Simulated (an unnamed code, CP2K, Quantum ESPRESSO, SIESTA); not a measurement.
Code comparison for LaAl₂ (Fd-3m, 6 atoms in the cell)

Self-consistent single point.

```
LaAl2
1.0
    0.00000     4.06447     4.06447
    4.06447     0.00000     4.06447
    4.06447     4.06447     0.00000
La Al
2 4
Direct
  0.00000   0.00000   0.00000
  0.25000   0.25000   0.25000
  0.62500   0.62500   0.62500
  0.12500   0.62500   0.62500
  0.62500   0.62500   0.12500
  0.62500   0.12500   0.62500
```

All programs got the same cell, k-point mesh and kind of occupations (in the unnamed code's words: kpoints.mp_grid.grid = 5 5 5; scf.occupations.method = gaussian; scf.occupations.width = 0.272 eV); potentials, basis and cutoffs are each program's usual ones.

```tsv
code	model	pressure (GPa)	k-points	cutoff
Quantum ESPRESSO	PBEsol, GBRV 1.5 ultrasoft (PBESOL) pseudopotentials	-1.77	10	40 Ry
unnamed code	PBEsol, PAW files made with PBE	-1.77	10	default
CP2K	PBEsol, GPW, DZVP-MOLOPT-SR-GTH basis, GTH-PBE potentials (GTH_POTENTIALS)	-0.26	63	grid 500 Ry
SIESTA	GGA PBEsol, numerical atomic orbitals DZP, PseudoDojo PBEsol standard norm-conserving potentials (rewritten from UPF to PSML)	-0.18	63	grid 350 Ry
```

The spread over the programs that give each value: pressure within 1.59 GPa.

The starting cell comes from a database of computed structures (which also holds hypothetical and non-ambient phases and stackings), without a prior relaxation at this level.

Problem. Why do the programs differ, and what cannot be compared?

Solution. Differences of this kind can come from the potentials, where these differ, and from what each basis and cutoff leave unconverged. The zero of total energies and Fermi levels follows the potentials and each program's conventions, so they are not compared here. CP2K and SIESTA use small atom-centred bases, whose incompleteness enters pressures, forces and empty levels differently from a plane-wave cutoff. The unnamed code's pressure is given at a fixed set of plane waves, as the other plane-wave codes print theirs. The programs reduce the same mesh by symmetry to different extents, which changes the work and not the result. In the pressure, CP2K (by 1.51) and SIESTA (by 1.59) lie more than 1 GPa from the median of the plane-wave programs.

Left out of this page: ABINIT (stopped by limits of time or memory); Elk and FLEUR (not drawn, or without a comparable value).

The unnamed code is a first-principles code.

Keys are those of the unnamed code.
